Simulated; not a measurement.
ZnS (P3m1, No. 156, 20 atoms in the cell; start mp-557308; a measured phase of this formula has another space group) was calculated with PBEsol (plane waves, PAW).

Settings: plane-wave cutoff 520 eV, 12×12×2 k mesh (along the axes of the cell as run), Fermi–Dirac smearing 0.01 eV, scalar-relativistic PAW data made under PBE.

Cell (relaxed with PBEsol):

```
CELL_PARAMETERS angstrom
      3.78632     0.00000     0.00000
     -1.89316     3.27905     0.00000
      0.00000     0.00000    30.94657
ATOMIC_POSITIONS crystal
  Zn 0.00000 0.00000 0.59991
  Zn 0.66667 0.33333 0.20012
  Zn 0.66667 0.33333 0.79993
  Zn 0.33333 0.66667 0.69985
  Zn 0.00000 0.00000 0.30006
  Zn 0.00000 0.00000 0.00009
  Zn 0.33333 0.66667 0.90004
  Zn 0.66667 0.33333 0.49996
  Zn 0.33333 0.66667 0.10020
  Zn 0.33333 0.66667 0.40001
  S  0.00000 0.00000 0.07517
  S  0.00000 0.00000 0.67485
  S  0.33333 0.66667 0.97495
  S  0.33333 0.66667 0.47496
  S  0.66667 0.33333 0.57491
  S  0.33333 0.66667 0.77479
  S  0.66667 0.33333 0.27506
  S  0.33333 0.66667 0.17512
  S  0.00000 0.00000 0.37501
  S  0.66667 0.33333 0.87501
```

Q: What does this level give for the band gap?

A: 
- band gap: 2.10 eV (direct)

The computed numbers hold no vibrational or temperature effects.

Cost on a shared machine: around 10 core-minutes (rough).

A start named mp-… is a Materials Project structure, which need not be a measured phase.
